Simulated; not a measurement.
Base system: GaAgS₂ in the chalcopyrite structure (space group I-42d, No. 122).

```xyz
8
Lattice="-2.8257 2.8257 5.2494 2.8257 -2.8257 5.2494 2.8257 2.8257 -5.2494" Properties=species:S:1:pos:R:3 pbc="T T T"
Ag     0.0000     2.8257     2.6247
Ag     0.0000     0.0000     0.0000
Ga     2.8257     0.0000     2.6247
Ga     0.0000     0.0000     5.2494
S      1.4128     1.5922    -1.3123
S      1.4128     1.2335     3.9370
S      4.0592     1.4128     1.3123
S     -1.2335     1.4128     6.5617
```

Cartesian axes are those of the cell as printed.

Computed with Kohn–Sham DFT with the PBEsol functional, run with PAW and 420 eV plane waves, no spin-orbit coupling.

Base values:

Pressure: 0.00 GPa
Hole mass: 0.14 mₑ along c, 1.1 mₑ across (at Γ)

It is then changed as follows: biaxial strain −0.26 %, plane normal [001], relaxed out of plane (Cartesian); in-plane vectors clamped, the third vector and the atoms free.

Problem. How does this affect the pressure?

Solution. The pressure (mean of the normal stresses, compression positive) goes from zero to 0.12 GPa.

Problem. What does the calculation give for the hole mass after the change?

Solution. The hole mass goes from 0.14 mₑ along c, 1.1 mₑ across (at Γ) to 0.14 mₑ out of plane, 1.1 mₑ in plane (at Γ).

The levels and masses belong to the bands next to the band gap. Effective masses come from finite differences of ±0.01 Å⁻¹. No phonon test of stability was made.
